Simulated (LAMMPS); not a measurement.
Dislocation glide with the stress varied; first case: a periodic row of edge dislocations in Ni (fcc), 141 Å apart on the (111) plane, under a shear stress of 50 MPa at 300 K (20340 atoms).

Model: classical MD, pair style adp, file Ni.adp (LAMMPS).

```tsv
stress (MPa)	speed	drag
50	1051 ± 9 m/s	1.2e-5 Pa s
100	1796 ± 4 m/s	1.4e-5 Pa s
200	1891 ± 3 m/s	2.6e-5 Pa s
```

Caution: at such speeds drag grows with speed, so τ b / v is not the low-speed coefficient.

The ± values are statistical; the model's systematic error is not in them.
